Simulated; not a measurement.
ZrH₂ (I4/mmm, No. 139), treated with PBEsol (plane waves, PAW).

Run with plane-wave cutoff 500 eV, 16×16×16 k mesh, Fermi–Dirac smearing 0.05 eV, scalar-relativistic PAW data made under PBE.

Computed at the level's own relaxed cell.

Question: Give the computed volume per atom, lattice parameter a and lattice parameter c.

Answer: 
- volume per atom = 8.93 Å³/atom
- lattice parameter a = 3.512 Å
- lattice parameter c = 4.343 Å

The run finds no gap.

Note: the relaxation could not lower the start's symmetry, so the cell can be a saddle point above a distorted one.

Static lattice: no zero-point or thermal effects.

Cost on a shared machine: about 60 core-seconds (a rough figure).
